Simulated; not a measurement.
Start from MoSe₂ in the 2H-MoS2 type structure (space group P6_3/mmc, No. 194; a = 3.305 Å, c = 13.091 Å; layered, stacked along the Cartesian z axis).

Structures relaxed with r2SCAN+rVV10, no spin-orbit coupling, earlier PAW set.

Base:

Simulated powder pattern, Co Kα, λ = 1.79026 Å (kinematic, ideal powder, no thermal factors, no anomalous dispersion; the 14 strongest lines at most, above 2 %, up to 2θ = 90°):

| 2θ (°) | I/Imax (%) | hkl |
|---|---|---|
| 15.72 | 58 | (002) |
| 31.75 | 4.4 | (004) |
| 36.45 | 41 | (100) |
| 39.92 | 8.6 | (102) |
| 43.93 | 100 | (103) |
| 48.44 | 4.2 | (006) |
| 55.21 | 47 | (105) |
| 65.60 | 30 | (110) |
| 66.32 | 9.5 | (008) |
| 67.93 | 7.2 | (112) |
| 77.44 | 4.7 | (200) |
| 78.11 | 9.1 | (108) |
| 82.34 | 17 | (203) |
| 85.61 | 5.1 | (116) |

After one change:

Simulated powder pattern, Co Kα, λ = 1.79026 Å (kinematic, ideal powder, no thermal factors, no anomalous dispersion; the 14 strongest lines at most, above 2 %, up to 2θ = 90°):

```tsv
2θ (°)	I/Imax (%)
7.92	6.2
15.88	67
36.85	40
40.35	9.9
44.41	100
48.97	5.1
55.83	45
66.38	28
67.09	8.9
68.74	8.2
78.41	4.6
79.07	8.8
83.39	17
86.72	6.3
```

Task: Name the change that was made.
(A) x(S) = 0.25, 12 atoms, Pmm2
(B) x(S) = 0.5, 12 atoms, Pm
(C) x(S) = 0.375, 12 atoms, P3m1
(D) x(S) = 0.625, 12 atoms, Pm

Result: A, x(S) = 0.25, 12 atoms, Pmm2. Its volume per atom is 20.01 Å³ against 20.64 Å³, and its space group is Pmm2 (No. 25).

Each cell is one ordered arrangement of few atoms, which overstates ordering effects compared with a random alloy. Stability against distortions was not tested.
